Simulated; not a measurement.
**Effect of O interstitial (started 2.07 Å from the nearest host atom), symmetric start on V2O3**

Start from a 20-atom supercell of V₂O₃ in the corundum structure (space group R-3c, No. 167; a = 4.973 Å, c = 14.009 Å (hexagonal axes); ferromagnetic) at its relaxed geometry.

The change: a neutral O interstitial (started 2.07 Å from the nearest host atom), symmetric start, atoms relaxed at fixed cell.

Calculations: r2SCAN, spin-orbit coupling left out. Settings: 7×5×6 k-points, 0.05 eV Fermi–Dirac smearing.

- Pressure = 1.8 GPa (base 0.0 GPa)
- Final site of the added atom = 2 V at 1.77 Å (linear)

Final structure:

```yaml
crystal:
  lattice:
    - [4.97326, 0.00000, 0.00000]
    - [0.00000, 5.74263, 4.66981]
    - [0.00000, -2.87131, 4.66981]
  atoms:
    - { symbol: V, position: [0.99295, 0.87136, 0.74865] }
    - { symbol: V, position: [0.50490, 0.35776, 0.18750] }
    - { symbol: V, position: [0.00222, 0.65019, 0.32621] }
    - { symbol: V, position: [0.50137, 0.15444, 0.78618] }
    - { symbol: V, position: [0.00705, 0.12864, 0.25135] }
    - { symbol: V, position: [0.49510, 0.64224, 0.81250] }
    - { symbol: V, position: [0.99778, 0.34981, 0.67379] }
    - { symbol: V, position: [0.49863, 0.84556, 0.21382] }
    - { symbol: O, position: [0.80797, 0.28729, 0.99002] }
    - { symbol: O, position: [0.30662, 0.74452, 0.51146] }
    - { symbol: O, position: [0.34236, 0.39858, 0.83134] }
    - { symbol: O, position: [0.83472, 0.89980, 0.39848] }
    - { symbol: O, position: [0.84185, 0.59364, 0.66174] }
    - { symbol: O, position: [0.39128, 0.10571, 0.16503] }
    - { symbol: O, position: [0.19203, 0.71271, 0.00998] }
    - { symbol: O, position: [0.69338, 0.25548, 0.48854] }
    - { symbol: O, position: [0.65764, 0.60142, 0.16866] }
    - { symbol: O, position: [0.16528, 0.10020, 0.60152] }
    - { symbol: O, position: [0.15815, 0.40636, 0.33826] }
    - { symbol: O, position: [0.60872, 0.89429, 0.83497] }
    - { symbol: O, position: [0.00000, 0.00000, 0.00000] }
```

Other magnetic orders, which the real material may have, were not ruled out. The cell is small, so the values are those of an ordered compound at a high defect concentration; dilute-limit values will differ. The defect started on the symmetric site and kept its symmetry, so it may sit on a saddle. No Hubbard U is applied, and correlation can decide whether such a compound is a metal. The defect cell is spin-polarised and ends with 14.0 μB.
